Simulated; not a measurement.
# A computed series for YN: response to strain

The reference is YN in the rock salt structure (space group Fm-3m, No. 225; a = 4.906 Å). Axes: x, y, z lie along the cube axes.

Strains are applied to the cell and any free atomic positions relax; under biaxial strain the out-of-plane vector relaxes too.

Method: Kohn–Sham DFT with the PBE functional, run with PAW and 420 eV plane waves, no spin-orbit coupling.

Candidates:
(a) biaxial strain −0.18 %, plane normal [001], relaxed out of plane
(b) biaxial strain −3.07 %, plane normal [001], relaxed out of plane
(c) strain tensor (xx, yy, zz, yz, xz, xy) = (−0.54, −1.53, −1.18, +0.25, +1.31, −1.12) %

Notes on the quantities. energy relative to the base: free energy F.

**Question.** Order them by energy relative to the base, lowest first.

**Answer.** (a) biaxial strain −0.18 %, plane normal [001], relaxed out of plane (+0.1 meV/atom), (c) strain tensor (xx, yy, zz, yz, xz, xy) = (−0.54, −1.53, −1.18, +0.25, +1.31, −1.12) % (+16 meV/atom), (b) biaxial strain −3.07 %, plane normal [001], relaxed out of plane (+35 meV/atom)

Whether these cells are dynamically stable was not tested. The final runs are not spin-polarised.
